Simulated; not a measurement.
A set of cells, compared by their work function (top / bottom face where they differ).

Cell A: a slab of W (bcc, Im-3m) cut along (100), 13 atoms, square cell of 3.18 Å (10.1 Å²), symmetry P4/mmm within 0.02 Å, 18.8 Å thick under 16 Å of vacuum, in-plane vectors held at the crystal's; planes from bottom to top: W × 13; all atoms within 0.5 Å of the crystal's sites, in a cell too small to show a reconstruction; spin state with PBE: run without spin, k-point mesh 15×15×1.
```yaml
crystal:
  lattice:
    - [3.18384, 0.00000, 0.00000]
    - [0.00000, 3.18384, 0.00000]
    - [0.00000, 0.00000, 35.10301]
  atoms:
    - { symbol: W, position: [0.00000, 0.00000, 0.23251] }
    - { symbol: W, position: [0.50000, 0.50000, 0.27253] }
    - { symbol: W, position: [0.00000, 0.00000, 0.31914] }
    - { symbol: W, position: [0.50000, 0.50000, 0.36387] }
    - { symbol: W, position: [0.00000, 0.00000, 0.40938] }
    - { symbol: W, position: [0.50000, 0.50000, 0.45454] }
    - { symbol: W, position: [0.00000, 0.00000, 0.50000] }
    - { symbol: W, position: [0.50000, 0.50000, 0.54546] }
    - { symbol: W, position: [0.00000, 0.00000, 0.59062] }
    - { symbol: W, position: [0.50000, 0.50000, 0.63613] }
    - { symbol: W, position: [0.00000, 0.00000, 0.68086] }
    - { symbol: W, position: [0.50000, 0.50000, 0.72747] }
    - { symbol: W, position: [0.00000, 0.00000, 0.76749] }
```

Cell B: a slab of W (bcc, Im-3m) cut along (110), 9 atoms, oblique cell of 3.18 × 2.76 Å (7.2 Å²), symmetry Cmmm within 0.02 Å, 17.9 Å thick under 16 Å of vacuum, in-plane vectors held at the crystal's; planes from bottom to top: W × 9; all atoms within 0.5 Å of the crystal's sites, in a cell too small to show a reconstruction; spin state with PBE: run without spin, k-point mesh 18×20×1.
```xyz
9
Lattice="3.1838 0.0000 0.0000 1.5919 2.2513 0.0000 0.0000 0.0000 34.0105" Properties=species:S:1:pos:R:3 pbc="T T T"
W      0.0000     0.0000     8.0750
W      1.5919     0.0000    10.2441
W      0.0000     0.0000    12.5044
W      1.5919     0.0000    14.7544
W      0.0000     0.0000    17.0052
W      1.5919     0.0000    19.2561
W      0.0000     0.0000    21.5061
W      1.5919     0.0000    23.7664
W      0.0000     0.0000    25.9355
```

Computed with an electronic-structure code (plane waves, PAW), its PAW set soft_1, cutoff 420 eV, 500 eV for r2SCAN. The structures are at rest with PBE, within the held lattices; other levels are single points on them. Neutral cells; Fermi-Dirac smearing of at most 0.10 eV in the solids, energies taken to zero width. The lattices are those relaxed with PBE, so at other levels the solids can be strained, which adds to the spread. The structures are the rest points that the relaxations reached, not proven lowest. Spin-orbit coupling is left out. Values are for these cell sizes. A dispersion term ran beside these levels; it doesn't touch the electrons. Vacuum level less Fermi level; the slabs are metallic.

### Question
Give the work function (top / bottom face where they differ) (eV) at the level PBE, cell by cell.

### Answer
| cell | PBE |
|---|---|
| A | 4.10 |
| B | 4.79 |

With PBE the top face's value of B exceeds that of A by 0.69 eV.

### Question
And at the other levels?

### Answer
| cell | r2SCAN |
|---|---|
| A | 4.06 |
| B | 4.86 |

With r2SCAN the top face's value of B exceeds that of A by 0.8 eV.

The program is a code for electronic structure.
